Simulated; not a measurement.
Ge (Fd-3m) (unnamed code without spin-orbit coupling). The PBE cell:

```yaml
crystal:
  lattice:
    - [0.00000, 2.88120, 2.88120]
    - [2.88120, 0.00000, 2.88120]
    - [2.88120, 2.88120, 0.00000]
  atoms:
    - { symbol: Ge, position: [0.50000, 0.50000, 0.50000] }
    - { symbol: Ge, position: [0.75000, 0.75000, 0.75000] }
```

### Question
PBE and PBEsol resolve no band gap here. What does HSE06 give on the smaller PBEsol cell (2.8380 Å in place of 2.8812 Å in the lattice vectors)?

### Answer
HSE06: band gap 0.77 eV, electron conductivity mass 0.121 mₑ at 300 K and light doping (cell relaxed with PBEsol). If the better level is right, the cheaper fails in kind, and carrier masses and densities can't be taken from it.

The comparison is between levels of theory, not with measurement.
